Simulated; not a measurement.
Consider O vacancy in spinel MgAl2O4, charge state +2. All values below come from PBE, PAW (plane waves to 420 eV).

Cell of 56 host sites held at the relaxed PBE lattice; the Γ point alone; Fermi-Dirac width 0.01 eV, spin-restricted; finite-size errors left in. Energies are static. The charge state is imposed; whether it is stable for some Fermi level was not computed. Forms of the defect that were not tried may lie lower.

Barriers: single points on a 2×2×2 k-point mesh shifted by half a step at the bands' geometries.

The step: a nearby O atom hops onto the vacant site. Atoms about the jump, Cartesian Å from the middle of the jump, before and after:

```tsv
atom	x0	y0	z0	x1	y1	z1
O1	1.13	0.00	1.13	-1.13	0.00	-1.13
Mg2	0.37	-1.56	0.38	-0.37	-1.56	-0.38
Al3	-1.02	2.13	-1.02	-1.02	1.92	-1.02
Al4	1.02	1.92	1.02	1.02	2.13	1.02
O5	0.86	2.02	-0.91	0.91	2.02	-0.86
O6	-0.91	2.02	0.86	-0.86	2.02	0.91
Mg7	1.96	0.88	-2.06	2.06	0.88	-1.96
Mg8	-2.06	0.88	1.96	-1.96	0.88	2.06
O9	1.13	-2.31	-1.18	1.18	-2.31	-1.13
O10	-1.18	-2.31	1.13	-1.13	-2.31	1.18
```

Predict the transition state.


```csv
atom,x,y,z
O1,0.00,0.34,0.00
Mg2,0.00,-1.48,0.00
Al3,-0.92,1.96,-0.92
Al4,0.92,1.97,0.91
O5,0.98,2.23,-0.98
O6,-0.98,2.23,0.97
Mg7,1.93,0.87,-1.94
Mg8,-1.93,0.87,1.93
O9,1.19,-2.32,-1.19
O10,-1.19,-2.32,1.18
```
It lies 2.94 eV above the start and 2.94 eV above the end. The check of the saddle point's order was inconclusive, and it lies on a symmetry element of the cell, where a band can be held.
